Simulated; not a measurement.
Method: PBE (plane waves to 420 eV, PAW).

Host crystal: monoclinic ZrO2, with a band gap (PBE, scalar-relativistic without spin-orbit coupling).

Plane-averaged electrostatic potential energy along the normal, in eV from the highest filled level, for Li on the 1x1 (100) surface of monoclinic ZrO2 (cut with top plane 2 O), one in a 1x1 cell, started at the site 'hollow O-O-O':

| z (Å) | V (eV) |
|---|---|
| 5.51 | 4.17 |
| 5.80 | 4.17 |
| 6.09 | 4.17 |
| 6.38 | 4.17 |
| 6.67 | 4.17 |
| 6.96 | 4.16 |
| 7.25 | 4.16 |
| 7.54 | 4.16 |
| 7.83 | 4.15 |
| 8.12 | 4.12 |
| 8.41 | 4.04 |
| 8.70 | 3.82 |
| 8.99 | 3.25 |
| 9.28 | 1.04 |
| 9.57 | -2.21 |
| 9.86 | -4.73 |
| 10.15 | -6.64 |
| 10.44 | -8.95 |
| 10.73 | -11.52 |
| 11.02 | -12.25 |
| 11.31 | -11.49 |
| 11.60 | -9.13 |
| 11.89 | -8.35 |
| 12.18 | -8.50 |
| 12.47 | -10.32 |
| 12.76 | -12.25 |
| 13.05 | -12.25 |
| 13.34 | -10.66 |
| 13.63 | -7.97 |
| 13.92 | -5.76 |
| 14.21 | -4.56 |
| 14.50 | -4.59 |
| 14.79 | -4.57 |
| 15.08 | -5.77 |
| 15.37 | -7.98 |
| 15.66 | -10.68 |
| 15.95 | -12.21 |
| 16.24 | -11.97 |
| 16.53 | -10.16 |
| 16.82 | -8.70 |
| 17.11 | -8.68 |
| 17.40 | -9.19 |
| 17.69 | -11.30 |
| 17.98 | -12.20 |
| 18.27 | -11.72 |
| 18.56 | -8.95 |
| 18.85 | -6.26 |
| 19.14 | -4.88 |
| 19.43 | -3.53 |
| 19.72 | -1.49 |
| 20.01 | 0.49 |
| 20.30 | 0.98 |
| 20.59 | 1.54 |
| 20.88 | 2.09 |
| 21.17 | 2.28 |
| 21.46 | 2.38 |
| 21.75 | 2.44 |
| 22.04 | 2.48 |
| 22.33 | 2.50 |
| 22.62 | 2.51 |
| 22.91 | 2.52 |
| 23.20 | 2.53 |
| 23.49 | 2.53 |
| 23.78 | 2.53 |
| 24.07 | 2.53 |
| 24.36 | 2.53 |
| 24.65 | 2.53 |

Slab: 25 atoms, 9.4 Å thick at the start under the adsorbate (thin: gaps and levels are the slab's own); k 4x4x1, smearing 0.01 eV, dipole-corrected; 12 atoms held, the rest relaxed; no symmetry held; spin-polarised, ending with about 1.0 μB a cell; orders that need a larger cell were not tried, no spin-orbit, no U, no dispersion correction. At the end it is bonded to 2 O + 3 Zr. In PBE it is, or lies within 0.03 eV of, the lowest of the starts that converged.

The surface cell has an area of 28.19 Å². What dipole along the normal does the step between the two vacuum levels imply?

the top vacuum level lies 1.63 eV below the bottom one; p = −ε₀ A ΔV (ε₀ = 0.005526 e/(V·Å)) gives 0.25 e·Å a cell.
